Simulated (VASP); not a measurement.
**BN: stress against strain**

BN (zinc blende, F-43m, 5.896 Å³/atom and stress up to 0.06 GPa in the relaxed cell, cube axes along x, y and z) under a strain ε along a cube axis (axis z), the other axes held. r2SCAN in VASP (plane waves, PAW), 600 eV, 14×14×14 Γ-centred mesh, Gaussian smearing 0.05 eV; ions are relaxed, or left where forces stay under 0.02 eV/Å, within the symmetry of each cell. Stress is positive for a compressed cell.

Here s stands for strain and y for stress zz.

| strain (%) | stress zz (GPa) |
|---|---|
| -1.50 | 12.59 |
| -1.00 | 8.37 |
| -0.50 | 4.19 |
| 0.00 | 0.06 |
| 0.50 | -4.02 |
| 1.00 | -8.05 |
| 1.50 | -12.04 |
| 3.00 | ? |

**Question.** Fit y against s with a straight line, and predict the withheld value at s = 3.00.

**Answer.** Means: s 0, y 0.157. About the means, the sum of products is -57.470 and the sum of squares of s is 7.0000; the slope is their ratio. Least squares gives y = 0.157 - 8.2100·s. Residuals (row less fit): 0.118, 0.003, -0.072, -0.097, -0.072, 0.003, 0.118; standard error 0.098 (degrees of freedom: 5). The slope gives the elastic constant C11 = 821 ± 4 GPa (± standard error of the fit, which holds the terms cut off). At the withheld row, y = 0.157 - 8.2100 × 3.0 = -24.473 GPa. The calculation gives -23.74 GPa, 0.733 GPa above the prediction (2.0 % of the range of y in the table). The row lies outside the fitted rows, so this is an extrapolation. From the scatter of the fitted rows alone, a prediction at this place has a standard error of 0.152 GPa, so the miss is 4.8 times that.

A polynomial of degree 2 through the 12 other runs of the series gives -23.74 there, so most of the miss is curvature that the fit leaves out. Rows are the converged runs of the series near zero and its far end, less any whose ions stayed unrelaxed beside relaxed ones; series whose fitted rows scatter by over a few per cent of the range, as at a crossing or softening among them, aren't shown in this form. Most that stay on the fit to the last digits aren't either.
